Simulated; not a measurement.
## Ba, response to strain

The reference is Ba in the bcc (W type) structure (space group Im-3m, No. 229; a = 5.0241 Å; relaxed with 0.1 eV smearing). Axes: x, y, z lie along the cube axes.

Strains are applied to the cell and any free atomic positions relax.

Levels (PAW): PBE (420 eV, spin-orbit coupling left out); PBEsol (420 eV, spin-orbit coupling left out).

The base cell above is that of PBE; each level relaxes its own structures.

Notes on the quantities. energy relative to the base: free energy F.

```json
[
 {"case": "isotropic strain −5.22 %", "energy relative to the base, PBE": "+46 meV/atom", "energy relative to the base, PBEsol": "(withheld)"},
 {"case": "isotropic strain +0.99 %", "energy relative to the base, PBE": "+1.5 meV/atom", "energy relative to the base, PBEsol": "+1.4 meV/atom"},
 {"case": "uniaxial strain ε_yy = −1.96 %", "energy relative to the base, PBE": "+0.9 meV/atom", "energy relative to the base, PBEsol": "+0.9 meV/atom"},
 {"case": "strain tensor (xx, yy, zz, yz, xz, xy) = (+1.24, +0.83, −0.69, −1.69, −0.49, +0.95) %", "energy relative to the base, PBE": "+3.5 meV/atom", "energy relative to the base, PBEsol": "(withheld)"},
 {"case": "tensor shear ε_xy = −0.71 %", "energy relative to the base, PBE": "+0.4 meV/atom", "energy relative to the base, PBEsol": "+0.4 meV/atom"},
 {"case": "tensor shear ε_xy = +0.97 %", "energy relative to the base, PBE": "+0.8 meV/atom", "energy relative to the base, PBEsol": "(withheld)"}
]
```

Q: What belongs in the blanks?

A: 
- isotropic strain −5.22 %, energy relative to the base, PBEsol: +44 meV/atom
- strain tensor (xx, yy, zz, yz, xz, xy) = (+1.24, +0.83, −0.69, −1.69, −0.49, +0.95) %, energy relative to the base, PBEsol: +3.6 meV/atom
- tensor shear ε_xy = +0.97 %, energy relative to the base, PBEsol: +0.8 meV/atom

The two levels differ by at most about 1.8 meV/atom. They put the cases in the same order.

No phonon test of stability was made. The base started in Cmcm and relaxed to Im-3m at this level.
